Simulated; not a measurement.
## What isotropic strain +1.50 % does to PbSe

Base system: PbSe in the rock salt structure (space group Fm-3m, No. 225; a = 6.0408 Å).

Perturbation: every lattice vector is stretched by 1.50 %; the atoms relax in the strained cell.

Computed with LDA, without spin-orbit coupling. Γ-centred 10×10×10 mesh, Fermi–Dirac width 0.05 eV.

The volume per atom grows by 1.26 Å³ to 28.81 Å³ and the space group remains Fm-3m (No. 225). The shortest interatomic distance increases by 0.0453 Å (3.020 Å → 3.066 Å) and the energy increases by 9.6 meV/atom. The pressure goes from zero to -2.3 GPa and the band gap changes from 0.05 eV to 0.20 eV. The electron mass is 0.079 mₑ along k, 0.11 mₑ across (at L) and the hole mass is 0.086 mₑ along k, 0.098 mₑ across (at L). The valley order (the lowest conduction-band minima on the path, energy above the VBM, named in the base's zone) goes from L along ⟨111⟩ 0.05 eV; a point along ⟨110⟩, about 0.6 Å⁻¹ from Γ 0.94 eV to L along ⟨111⟩ 0.20 eV; a point along ⟨110⟩, about 0.6 Å⁻¹ from Γ 1.04 eV.

Final structure:

```
PbSe
1.0
    0.00000     3.06572     3.06572
    3.06572     0.00000     3.06572
    3.06572     3.06572     0.00000
Pb Se
1 1
Cartesian
  0.00000   0.00000   0.00000
  3.06572   3.06572   3.06572
```

Cost of the whole job for the changed cell (relaxation, final SCF and bands): about 15 core-seconds (a rough figure).

With Pb present, leaving out spin-orbit coupling can change the band edges. Masses are band curvatures over ±0.01 Å⁻¹ around the edge. Along k means along the line from Γ to the band edge. Whether these cells are dynamically stable was not tested. The final runs are not spin-polarised. The gap of the unstrained cell is about the width of the smearing. The small gap of PbSe can change with the level of theory.
